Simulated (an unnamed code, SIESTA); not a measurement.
## One structure in several programs: a (111) slab of AlRu (cut from a parent of space group no. 221; 10 atoms in the cell)

Self-consistent single point.

```
CELL_PARAMETERS angstrom
      4.28875     0.00000     0.00000
      2.14438     3.71417     0.00000
      0.00000     0.00000    17.74880
ATOMIC_POSITIONS crystal
  Al 0.52883 0.86059 0.33022
  Al 0.19549 0.52725 0.42723
  Al 0.86216 0.19392 0.52426
  Al 0.52883 0.86059 0.62127
  Al 0.19549 0.52725 0.71829
  Ru 0.19549 0.52725 0.28171
  Ru 0.86216 0.19392 0.37873
  Ru 0.52883 0.86059 0.47574
  Ru 0.19549 0.52725 0.57276
  Ru 0.86216 0.19392 0.66978
```

Shared settings, as the unnamed code writes them: kpoints.mp_grid.grid = 6 6 1; magnetization.spin_orbit = true; scf.occupations.method = fermi_dirac; scf.occupations.width = 0.1 eV. Potentials and cutoffs stand in the table.

```json
[
 {"code": "SIESTA", "model": "GGA PBE with spin-orbit coupling, numerical atomic orbitals DZP, PseudoDojo PBE fully relativistic norm-conserving potentials (rewritten from UPF to PSML)", "largest force (eV/Å)": "1.318", "cutoff": "grid 300 Ry"},
 {"code": "unnamed code", "model": "PBE with spin-orbit coupling, PAW files", "largest force (eV/Å)": "1.175", "cutoff": "default"}
]
```

Size of the force on each atom (eV/Å): Sizes of forces hide their directions.

```
code      Al1    Al2    Al3    Al4    Al5    Ru6    Ru7    Ru8    Ru9   Ru10
------  -----  -----  -----  -----  -----  -----  -----  -----  -----  -----
SIESTA  0.226  0.179  0.077  0.045  0.602  1.318  0.557  0.157  0.006  0.127
unnamed  0.195  0.199  0.068  0.109  0.632  1.175  0.657  0.132  0.109  0.226
```

On the unnamed code's run: the two faces of this cut differ, and no dipole correction was used.

The spread over the programs that give each value: largest force within 0.143 eV/Å.

SIESTA uses small atom-centred bases, whose incompleteness enters pressures, forces and empty levels differently from a plane-wave cutoff.

The starting cell comes from a database of computed structures (which also holds hypothetical and non-ambient phases and stackings), without a prior relaxation at this level. The slab is cut from that crystal, and its faces are unrelaxed. Its lattice was rescaled in the plane by a random factor within 2.5 % of one.

Keys are those of the unnamed code.
